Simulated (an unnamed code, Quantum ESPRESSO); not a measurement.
A Quantum ESPRESSO input for a self-consistent single point of CuPt₇ (Fm-3m, 8 atoms in the cell) (DFT, PBEsol, plane waves, SSSP 1.1.2 efficiency (PBE) pseudopotentials):

```fortran
&CONTROL
   calculation = 'scf'
   prefix = 'pwscf'
   outdir = './tmp'
   pseudo_dir = './'
   tprnfor = .true.
   tstress = .true.
/
&SYSTEM
   ibrav = 0
   nat = 8
   ntyp = 2
   ecutwfc = 50
   ecutrho = 400
   occupations = 'smearing'
   smearing = 'gaussian'
   degauss = 0.0073499
   input_dft = 'pbesol'
/
&ELECTRONS
   conv_thr = 1e-10
   mixing_beta = 0.3
/
ATOMIC_SPECIES
Cu    63.5460  Cu_pbe_v1.2.uspp.F.UPF
Pt   195.0840  pt_pbe_v1.4.uspp.F.UPF
ATOMIC_POSITIONS {crystal}
Cu    0.5000000000    0.5000000000    0.5000000000
Pt    0.0000000000    0.0000000000    0.0000000000
Pt    0.0000000000    0.5000000000    0.0000000000
Pt    0.5000000000    0.0000000000    0.0000000000
Pt    0.5000000000    0.0000000000    0.5000000000
Pt    0.0000000000    0.5000000000    0.5000000000
Pt    0.0000000000    0.0000000000    0.5000000000
Pt    0.5000000000    0.5000000000    0.0000000000
K_POINTS {automatic}
7 7 7  0 0 0
CELL_PARAMETERS {angstrom}
   0.0000000000     3.9985910000     3.9985910000
   3.9985910000     0.0000000000     3.9985910000
   3.9985910000     3.9985910000     0.0000000000
```

Translate this input to the unnamed code.

This is the input that was run; spellings and numerical settings could be chosen otherwise.

Unnamed-code input:
```yaml
crystal:
  lattice:
    - [0.000000, 3.998591, 3.998591]
    - [3.998591, 0.000000, 3.998591]
    - [3.998591, 3.998591, 0.000000]
  atoms:
    - { symbol: Cu, position: [0.500000, 0.500000, 0.500000] }
    - { symbol: Pt, position: [0.000000, 0.000000, 0.000000] }
    - { symbol: Pt, position: [0.000000, 0.500000, 0.000000] }
    - { symbol: Pt, position: [0.500000, 0.000000, 0.000000] }
    - { symbol: Pt, position: [0.500000, 0.000000, 0.500000] }
    - { symbol: Pt, position: [0.000000, 0.500000, 0.500000] }
    - { symbol: Pt, position: [0.000000, 0.000000, 0.500000] }
    - { symbol: Pt, position: [0.500000, 0.500000, 0.000000] }
basis:
  ecutwfc: 30.9 Ry
kpoints:
  mp_grid: { grid: [7, 7, 7] }
hamiltonian:
  xc: pbesol
  pseudopotentials: { paw: { folder: ./paw }, kind: paw }
scf:
  occupations: { method: gaussian, width: 0.0073 Ry }
output:
  forces: true
  eigenvalues: true
  stress: true
```

Basis, cutoffs, solver keys and any potentials are the target program's own. This input uses DFT, PBEsol, plane waves, PAW files made with PBE. The width in Ry is rounded to four decimals. Both were run: pressure -19.72 GPa in Quantum ESPRESSO and -19.41 in the unnamed code. The unnamed code's pressure is the one without its finite-basis correction.

On Quantum ESPRESSO: the starting cell comes from a database of computed structures (which also holds hypothetical and non-ambient phases and stackings), without a prior relaxation at this level. Its lattice was rescaled by a random factor within 2.5 % of one. Spin polarisation is off. With a pressure of about -20 GPa the cell is away from its equilibrium volume at this level.

On the unnamed code: the starting cell comes from a database of computed structures (which also holds hypothetical and non-ambient phases and stackings), without a prior relaxation at this level. Its lattice was rescaled by a random factor within 2.5 % of one. Spin polarisation is off. With a pressure of about -19 GPa the cell is away from its equilibrium volume at this level.
